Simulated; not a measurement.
# Response to strain in GeTe

Start from GeTe (space group R3m, No. 160; α phase, a rhombohedrally distorted rock salt).

```
CELL_PARAMETERS angstrom
      2.09351     1.20869     3.68680
     -2.09351     1.20869     3.68680
      0.00000    -2.41737     3.68680
ATOMIC_POSITIONS crystal
  Ge 0.23184 0.23184 0.23184
  Te 0.76816 0.76816 0.76816
```

Cartesian axes are those of the cell as printed.

Strains are applied to the cell and any free atomic positions relax; under biaxial strain the out-of-plane vector relaxes too; under stress the whole cell relaxes.

Calculations: r2SCAN (PAW, no SOC).

Notes on the quantities. band gap: an upper bound: an edge found on the path is not a true extremum; the base alone; energy relative to the base: free energy F.

| variant | band gap | energy relative to the base | volume per atom |
|---|---|---|---|
| base | 0.64 eV | 0 meV/atom | 27.99 Å³ |
| biaxial strain +0.61 %, plane normal [001], relaxed out of plane | 0.68 eV | +0.6 meV/atom | 28.13 Å³ |
| biaxial strain +2.25 %, plane normal [001], relaxed out of plane | 0.78 eV | ? | 28.59 Å³ |
| isotropic strain −3.39 % | 0.07 eV | ? | 25.24 Å³ |
| isotropic strain −1.38 % | 0.47 eV | ? | 26.84 Å³ |
| tensor shear ε_yz = −1.24 % | 0.54 eV | +1.5 meV/atom | 27.98 Å³ |
| uniaxial stress, 2 GPa tension along x | 0.44 eV | +5.2 meV/atom | 28.31 Å³ |
| uniaxial stress, 5 GPa compression along z | zero | +49 meV/atom | 25.99 Å³ |

Question: Complete the table.

Answer: 
- biaxial strain +2.25 %, plane normal [001], relaxed out of plane, energy relative to the base: +7.8 meV/atom
- isotropic strain −3.39 %, energy relative to the base: +37 meV/atom
- isotropic strain −1.38 %, energy relative to the base: +5.7 meV/atom

A case with no gap was solved on a k-mesh chosen for an insulator, which is coarse for it. With Te present, leaving out spin-orbit coupling can change the band edges. Stability under load was not tested beyond the relaxation. All final runs are without spin polarisation. No dispersion term is included. The zero or small gap of GeTe under isotropic strain −3.39 % and GeTe under uniaxial stress, 5 GPa compression along z can change with the level of theory.
